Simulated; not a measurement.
The reference is NiSi₂ (space group Fm-3m, No. 225; a = 5.445 Å; non-magnetic). Axes: x, y, z lie along the cube axes.

Calculations: PBE (plane waves to 420 eV, PAW, no SOC).

Base values:

| Property | Result |
|---|---|
| Shortest interatomic distance | 2.358 Å |
| Band gap | zero |

It is then changed as follows: a free-standing slab of 3 layers (9 atoms, 3 a layer) is cut normal to [111], with 15 Å of vacuum and the in-plane cell held at bulk.

**Question.** Estimate the effect on the excess energy per area of both faces.

**Answer.** The excess energy per area of both faces (slab less bulk energy over the cell's area: twice a surface energy) amounts to 2.0 J/m² (uncertain by up to 0.1 J/m²).

**Question.** Estimate the effect on the change of the spacing d12 from its bulk value of 0.786 Å.

**Answer.** The change of the spacing d12 from its bulk value of 0.786 Å amounts to -11.2 %.

**Question.** What happens to the shortest interatomic distance?

**Answer.** The shortest interatomic distance drops by 0.041 Å, from 2.358 Å to 2.317 Å.

**Question.** What happens to the band gap?

**Answer.** The band gap is still zero.

The excess energy carries the mismatch between the slab's and the bulk's meshes. No phonon test of stability was made. Starting moments died away, wholly or in part, for the base; another magnetic solution may exist. All final runs are without spin polarisation.

The program is an electronic-structure code.
